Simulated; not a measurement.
ZnS under load (space group R3m), r2SCAN with spin-orbit coupling, rigid bands run with an electronic-structure code. Condition of this run: biaxial stress in (111) of -4 GPa (compression positive) (the target of the relaxation). Band gap 2.45 eV, N_c = 2.17e18 cm⁻³ and N_v = 1.93e19 cm⁻³ at 300 K, conductivity masses along the cubic axes of 0.201 mₑ (electrons) and 0.587 mₑ (holes; under this load it is much lighter along [111] and heavier in the (111) plane). Take k_BT = 0.02585 eV.

### Question
What thermal injection velocity √(2k_BT/πm) limits a ballistic channel along a cubic axis?

### Answer
1.20e7 cm/s for electrons and 7.02e6 cm/s for holes, a ratio of √(m_h/m_e) = 1.71, for dilute carriers.

### Question
Find the intrinsic carrier density and the intrinsic Fermi level.

### Answer
n_i = √(N_c N_v) exp(−E_g/2k_BT) = 6.47e18 × exp(−47.39) = 1.7e-2 cm⁻³. The level lies (k_BT/2) ln(N_v/N_c) = 28 meV from mid-gap (positive towards the conduction band). Each 0.1 eV added to the gap lowers n_i by a factor of 6.9.

### Question
What built-in voltage has an abrupt junction with N_A = 1e16 and N_D = 1e17 cm⁻³, all dopants ionised?

### Answer
V_bi = E_g/e − (k_BT/e) ln(N_c N_v/(N_A N_D)) = 2.45 − 0.02585 × 10.64 = 2.17 V, for the computed gap.

Rigid bands with the computed gap, which r2SCAN underestimates in ZnS, so that the real n_i is far lower; masses take one relaxation time for all states. Geometry: cell and atoms relaxed with PBEsol.
